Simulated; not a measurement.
The (113) surface of germanium (in the relaxation C drew its four Ge neighbours closer; the two Cl atoms on the bonded pair, level at the start, ended 0.6 Å apart in height), 1 pair of surface atoms bonded, C on one of 4 atoms under the surface, Cl on every dangling bond (bottom of the slab: built like the top, H on every dangling bond, free)

These are PBE (plane waves to 420 eV, PAW) values and carry that method's errors.

Model: 36-atom slab, 14.4 Å thick at the start with caps and adatoms, 4x4x1 mesh, Fermi-Dirac 0.025 eV, dipole correction, 4 atoms held, the rest relaxed; no symmetry held; no spin, no spin-orbit, no U. It is one candidate, not shown to be the stable structure of the face.

```json
{
 "gap_of_the_slab_on_its_k_mesh": "0.46 eV",
 "highest_filled_level_below_the_top_vacuum_level": "6.29 eV",
 "energy_released_by_relaxation": "2.76 eV",
 "cost": "around 60 core-minutes (rough)"
}
```
